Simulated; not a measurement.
**A short convergence ladder for BaAlSiH (P3m1, 4 atoms in the cell)**

```
CELL_PARAMETERS angstrom
      4.31256     0.00000     0.00000
     -2.15628     3.73479     0.00000
      0.00000     0.00000     5.23624
ATOMIC_POSITIONS crystal
  Ba 0.00000 0.00000 0.00999
  Al 0.66667 0.33333 0.46525
  Si 0.33333 0.66667 0.54231
  H  0.66667 0.33333 0.13491
```

Base method: PBEsol, default PAW files made with PBE (plane waves).

Base settings: basis.ecutwfc = 30.9 Ry; kpoints.mp_grid.grid = 7 7 5; hamiltonian.xc = pbesol; hamiltonian.pseudopotentials = {kind: paw} (the program's default PAW files); scf.occupations.method = fermi_dirac; scf.occupations.width = 0.0015 Ry.

**The width of Fermi-Dirac smearing**

The mesh stays at the base's, so the ladder's end is converged at best in this setting alone.

Only quantities that move along the ladder and can be compared are tabulated.

| scf.occupations.width | free energy less the last step's (meV/atom) | pressure (GPa) | largest difference of a force vector from the last step's (eV/Å) |
|---|---|---|---|
| 0.0735 Ry | -491.79 | 1.73 | 0.152 |
| 0.0367 Ry | -70.94 | -0.87 | 0.121 |
| 0.0147 Ry | -2.31 | -1.39 | 0.024 |
| 0.0073 Ry | 0.00 | -1.41 | 0.000 |

Widest scf.occupations.width that holds the pressure within 0.1 GPa of the last step, with all finer ones: 0.0147 Ry; the step before is off by 0.55 GPa.

Widest scf.occupations.width that holds the forces within 0.02 eV/Å: not settled: the last two steps still differ by 0.024 eV/Å, over half the tolerance, so the ladder does not show it.

Widest scf.occupations.width that holds the free energy within 5 meV/atom of the last step, with all finer ones: 0.0147 Ry; the step before is off by 71 meV/atom.

On the base run: the starting cell comes from a database of computed structures (which also holds hypothetical and non-ambient phases and stackings), without a prior relaxation at this level. Its lattice was rescaled by up to half a per cent. One atom was moved a little off its site on purpose. The program's pressure includes its estimate of the finite-basis (Pulay) stress.

Keys are those of the program.
